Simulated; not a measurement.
Starting structure for Br on the 1x1 (10-10) surface of wurtzite ZnO (cut with top plane O + Zn), one in a 2x1 cell, started at the site 'hollow O-O-Zn-Zn-Zn'.

Host crystal: wurtzite ZnO, with a band gap (PBE, scalar-relativistic without spin-orbit coupling).

```xyz
33
Lattice="6.5590 0.0000 0.0000 0.0000 5.2938 0.0000 0.0000 0.0000 28.5000" Properties=species:S:1:pos:R:3 pbc="T T T"
O      1.6397     1.9980     9.5337
O      4.9192     1.9980     9.5337
Zn     1.6397     5.4592     9.8703
Zn     4.9192     5.4592     9.8703
O      0.0000     4.6170    10.4747
O      3.2795     4.6170    10.4747
Zn     0.0000     2.6193    10.3425
Zn     3.2795     2.6193    10.3425
O      0.0000     1.9680    12.3364
O      3.2795     1.9680    12.3364
Zn     0.0000     5.2726    12.4339
Zn     3.2795     5.2726    12.4339
O      1.6397     4.6064    13.3227
O      4.9192     4.6064    13.3227
Zn     1.6397     2.5965    13.2567
Zn     4.9192     2.5965    13.2567
O      1.6397     1.9595    15.1773
O      4.9192     1.9595    15.1773
Zn     1.6397     5.2434    15.2433
Zn     4.9192     5.2434    15.2433
O      0.0000     4.6149    16.1636
O      3.2795     4.6149    16.1636
Zn     0.0000     2.6257    16.0661
Zn     3.2795     2.6257    16.0661
O      0.0000     1.9701    18.0253
O      3.2795     1.9701    18.0253
Zn     0.0000     5.2662    18.1575
Zn     3.2795     5.2662    18.1575
O      1.6397     4.6449    18.9663
O      4.9192     4.6449    18.9663
Zn     1.6397     2.8123    18.6297
Zn     4.9192     2.8123    18.6297
Br     0.0000     3.4914    20.3663
```

The numbers are results of PBE (plane waves to 420 eV, PAW), not measurements.

Set-up: 33 atoms, 9.4 Å thick at the start under the adsorbate (thin: gaps and levels are the slab's own); mesh 3x4x1; 0.01 eV smearing; dipole correction on; 16 atoms held, the rest relaxed; symmetry of the start imposed; spin-polarised, no spin-orbit, no U, no dispersion correction. Held atoms (counted from 1): 1, 2, 3, 4, 5, 6, 7, 8, 9, 10, 11, 12, 13, 14, 15, 16.

### Question
Which atoms move most when this structure relaxes, how far, and what energy is gained?

### Answer
the energy falls by 1.97 eV. The run ends with a moment of 0.7 μB a cell, a value that depends on the mesh. At the end it is bonded to 2 Zn. In PBE it is, or lies within 0.03 eV of, the lowest of the starts that converged. Moves over a fifth of the largest (Å, atoms counted from 1):

```csv
atom,Δx,Δy,Δz
Br33,0.00,-1.29,0.54
Zn31,-0.10,-0.21,0.33
Zn32,0.10,-0.21,0.33
```

Path of the relaxation:

| step | E − E_final (eV) |
|---|---|
| 1 | 1.974 |
| 3 | 0.586 |
| 4 | 0.336 |
| 6 | 0.073 |
| 7 | 0.033 |
| 9 | 0.002 |
| 10 | 0.000 |
| 12 | 0.000 |
